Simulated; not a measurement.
A run: ZnSiP2 with a change (uniaxial strain ε_zz = +2.25 %); LDA (PAW; 420 eV plane waves; without spin-orbit coupling).

Input:

Input:
```yaml
crystal:
  lattice:
    - [-2.6532017528, 2.6532017528, 5.3066701744]
    - [2.6532017528, -2.6532017528, 5.3066701744]
    - [2.6532017528, 2.6532017528, -5.3066701744]
  atoms:
    - { symbol: Zn, position: [0, 0, 0] }
    - { symbol: Zn, position: [0.75, 0.25, 0.5] }
    - { symbol: Si, position: [0.5, 0.5, 0] }
    - { symbol: Si, position: [0.25, 0.75, 0.5] }
    - { symbol: P, position: [0.875, 0.8620810812, 0.4870810812] }
    - { symbol: P, position: [0.1379189188, 0.625, 0.0129189188] }
    - { symbol: P, position: [0.375, 0.3879189188, 0.5129189188] }
    - { symbol: P, position: [0.6120810812, 0.125, 0.9870810812] }
basis: { ecutwfc: 420, ecutrho_ratio: 4, xc_grid: 2, fft_grid_basis: typed }
kpoints: { mp_grid: { grid: [9, 9, 9] } }
hamiltonian:
  xc: lda
  dispersion: none
  pseudopotentials: { kind: paw }
scf: { occupations: { method: fermi_dirac, width: 0.05 }, convergence: { dr2_threshold: 0.0000000008 } }
relax: { f_tol: 0.005, max_steps: 50 }
output: { forces: true, stress: true }
checkpoint: { write: state.ck, write_every: 1000 }
```

Output (explanatory and most iteration lines left out):

```
Relaxation: its limit of steps is 50 (relax.max_steps)
Pseudopotential: Zn, paw, valence charge 12
Pseudopotential: Si, paw, valence charge 4
Pseudopotential: P, paw, valence charge 5
Crystal: 8 atoms, lattice volume = 149.425 Å³
Basis set: ecut = 420 eV, 2913 PW (Γ), exchange–correlation on 90×90×90 points (8 copies of the dense FFT grid, shifted against one another)
Bands: 34, of which v1, the nominal top of the filled ones, is band 26 counted from 1 (25 counted from 0)
Symmetry: 8 space group operations
Space group: I-42d (ITA 122), of the structure as read, at distance tolerance 5.3e-5 Å
k-points: 75 of 729 (time reversal used)
Functional: x = slater, c = lda
SCF iter   1: F=—  HF=-10616.256697 eV  |F-HF|=—  |Δ(HF+E_count)|=         —  Δρ=5.09e-3  dr2=2.80e-2  ethr=1.77e-3  ⟨swp⟩=9.6  Hψ=14837  notcnv=0  defer=4
SCF iter   2: F=—  HF=-10616.248322 eV  |F-HF|=—  |Δ(HF+E_count)|=   8.38e-3  Δρ=2.60e-3  dr2=8.71e-3  ethr=5.39e-5  ⟨swp⟩=2.9  Hψ=5276  notcnv=0  defer=125
SCF 1 converged in 9 iterations: F = -10616.245961 eV  dr2 = 1.74e-10
relax step   1: F+E_penalty+E_count = -10616.24596138 eV  Δ(F+E_penalty+E_count) = +0.000e0 eV  max|allowed force component| = 6.445e-3 eV/Å  Δτ_max = 0.0000 Å  (9 SCF iters, accepted)
Crystal: 8 atoms, lattice volume = 149.425 Å³
SCF iter   1: F=—  HF=-10616.245967 eV  |F-HF|=—  |Δ(HF+E_count)|=         —  Δρ=2.28e-5  dr2=7.77e-7  ethr=1.40e-9  ⟨swp⟩=3.1  Hψ=9847  notcnv=0  defer=145
SCF iter   2: F=—  HF=-10616.245967 eV  |F-HF|=—  |Δ(HF+E_count)|=   1.61e-7  Δρ=1.07e-5  dr2=1.74e-7  ethr=1.40e-9  ⟨swp⟩=2.3  Hψ=4001  notcnv=0  defer=145
SCF 2 converged in 5 iterations: F = -10616.245967 eV  dr2 = 4.66e-11
relax step   2: F+E_penalty+E_count = -10616.24596700 eV  Δ(F+E_penalty+E_count) = -5.621e-6 eV  max|allowed force component| = 2.654e-3 eV/Å  Δτ_max = 0.0003 Å  (5 SCF iters, accepted)
SCF converged after 5 iterations
Free energy (F): -10616.245967 eV
Internal energy: -10616.245967 eV  (E = F + TS)
E sigma→0 (E₀):  -10616.245967 eV
Entropy (-TS):   -0.000000 eV (-0.000 meV/atom)
Fermi energy:    7.375569 eV
--- Forces (eV/Å), atoms counted from 1 ---
  atom   1  Zn    -0.00000000     0.00000000     0.00000000
  atom   2  Zn    -0.00000000    -0.00000000    -0.00000000
  atom   3  Si    -0.00000000     0.00000000    -0.00000000
  atom   4  Si    -0.00000000     0.00000000    -0.00000000
  atom   5  P     -0.00265379     0.00000000     0.00000000
  atom   6  P      0.00000000     0.00265379    -0.00000000
  atom   7  P      0.00265379    -0.00000000     0.00000000
  atom   8  P      0.00000000    -0.00265379    -0.00000000
--- Stress (GPa, compression-positive) ---
       -1.504546       0.000000       0.000000
        0.000000      -1.504546      -0.000000
       -0.000000      -0.000000      -3.297811
  P = ⅓ Tr σ = -2.1023 GPa (-21.023 kbar)
--- Relaxed structure (2 steps of the walk, 2 accepted, 0 SCFs on fresh bases) ---
  atoms:
    - { symbol: Zn, position: [-1.2769974184743496e-21, 2.553994836948692e-21, 1.276997418474338e-21] }
    - { symbol: Zn, position: [0.7500000000000001, 0.24999999999999994, 0.5000000000000001] }
    - { symbol: Si, position: [0.5, 0.5, 1.2769974184743148e-21] }
    - { symbol: Si, position: [0.24999999999999994, 0.7500000000000001, 0.5000000000000001] }
    - { symbol: P, position: [0.8749999999999999, 0.8620228815468882, 0.4870228815468881] }
    - { symbol: P, position: [0.1379771184531119, 0.625, 0.01297711845311178] }
    - { symbol: P, position: [0.37499999999999994, 0.3879771184531117, 0.5129771184531118] }
    - { symbol: P, position: [0.6120228815468882, 0.12500000000000003, 0.9870228815468882] }
```

Whether these cells are dynamically stable was not tested. The cell was made from ZnSiP$_{2}$ in the chalcopyrite structure (space group I-42d, No. 122) by this change: uniaxial strain ε_zz = +2.25 %.
